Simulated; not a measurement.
An input (r2SCAN, PAW, cutoff 500 eV, no spin-orbit coupling):

Input:
```yaml
crystal:
  lattice:
    - [0, 2.8415073533, 2.8415073533]
    - [2.8415073533, 0, 2.8415073533]
    - [2.8415073533, 2.8415073533, 0]
  atoms:
    - { symbol: Y, position: [0, 0, 0] }
    - { symbol: P, position: [0.5, 0.5, 0.5] }
basis: { ecutwfc: 500, ecutrho_ratio: 4, xc_grid: 4, fft_grid_basis: typed }
kpoints: { mp_grid: { grid: [14, 14, 14] } }
hamiltonian:
  xc: r2scan
  dispersion: none
  pseudopotentials: { kind: paw }
scf: { occupations: { method: fermi_dirac, width: 0.05 }, convergence: { dr2_threshold: 0.0000000002 } }
output: { forces: true, stress: true }
```

Problem. Which symmetry and how many k-points will the program report, and about how many plane waves at Γ?

Solution. Space group Fm-3m (ITA 225) with 48 operations, k-points 104 of 2744, and 1211 plane waves at Γ.

No phonon test of stability was made. All final runs are without spin polarisation. The cell is YP in the rock salt structure (space group Fm-3m, No. 225).
